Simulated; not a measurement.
Sc-slab (√3×√3) on MoS2 (√3×√3), started at parallel, shifted by (1/3,2/3) (MoS2 trigonal-prismatic (1H); the planes next to the gap being S below and Sc above; layers strained to one cell); each Sc next to the gap sits directly above an S, and symmetry holds this registry, so that only the heights relaxed, from a spacing of 2.9 Å; it need not be a minimum against sideways shifts, and another registry can bind differently

Computed with PBE+D3(BJ) (plane waves to 420 eV, PAW). Spin–orbit coupling is left out; the runs are not spin-polarised. Its k-point mesh 9×9×1, Fermi–Dirac width 0.05 eV. A dipole correction is on.

- gap between facing atomic planes = 2.60 Å
- step of the vacuum level across the stack (top less bottom) = -0.93 eV
- in-plane strain of Sc-slab against the same thin slab relaxed alone = -2.6 %
- interaction energy of the frozen layers = -113.3 meV/Å²
- interaction energy without the D3 term at this geometry = -65.1 meV/Å²
- work functions of the lower and upper faces = 4.66 and 3.73 eV
- estimate of the barrier from a rigid shift of the sheet's edges = withheld, since binding this strong or this close can mix the sheet's bands with the metal's
- work function of the free Sc-slab face = 3.71 eV
- electron barrier by the Schottky–Mott rule, from the layers frozen as in the stack = -0.36 eV

```xyz
21
Lattice="5.4629 0.0000 0.0000 -2.7314 4.7310 0.0000 0.0000 0.0000 31.6700" Properties=species:S:1:pos:R:3 pbc="T T T"
S     -0.9105     4.7310     9.0995
S      1.8210     3.1540     9.0995
S     -0.9105     1.5770     9.0995
Mo     0.9105     1.5770    10.6636
Mo     0.9105     4.7310    10.6636
Mo    -1.8210     3.1540    10.6636
S     -0.9105     4.7310    12.2692
S      1.8210     3.1540    12.2692
S     -0.9105     1.5770    12.2692
Sc     1.8210     3.1540    14.8717
Sc     4.5524     1.5770    14.8717
Sc    -0.9105     4.7310    14.8717
Sc     2.7314     1.5770    17.4465
Sc     0.0000     0.0000    17.4465
Sc     0.0000     3.1540    17.4465
Sc     1.8210     3.1540    20.0632
Sc     4.5524     1.5770    20.0632
Sc    -0.9105     4.7310    20.0632
Sc     2.7314     1.5770    22.6463
Sc     0.0000     0.0000    22.6463
Sc     0.0000     3.1540    22.6463
```
